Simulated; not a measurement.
Rock-salt LaN was calculated with PBE-D4 (PAW).

Run with plane-wave cutoff 520 eV, 12×12×12 k mesh, Fermi–Dirac smearing 0.01 eV, scalar-relativistic PAW data made under PBE.

Cell (relaxed at this level):

```cif
data_La4N4
_chemical_formula_sum 'La4 N4'
_space_group_name_H-M_alt 'Fm-3m'
_space_group_IT_number 225
_space_group_name_Hall '-F 4 2 3'
_cell_length_a 5.26563
_cell_length_b 5.26563
_cell_length_c 5.26563
_cell_angle_alpha 90.000
_cell_angle_beta 90.000
_cell_angle_gamma 90.000
loop_
_atom_site_label
_atom_site_type_symbol
_atom_site_symmetry_multiplicity
_atom_site_Wyckoff_symbol
_atom_site_fract_x
_atom_site_fract_y
_atom_site_fract_z
_atom_site_occupancy
La1 La 4 a 0.00000 0.00000 0.00000 1
N1 N 4 b 0.50000 0.50000 0.50000 1
```
(The calculation used a cell of 2 atoms; values per cell refer to that cell.)

Problem. What does this level give for the bulk modulus?

Solution. 
bulk modulus: 127 GPa

The run finds no gap.

Spin–orbit coupling is not included; it can open a gap where bands touch, and shift volumes and moduli.

The computed numbers hold no vibrational or temperature effects.

Cost on a shared machine: very roughly 23 core-seconds.
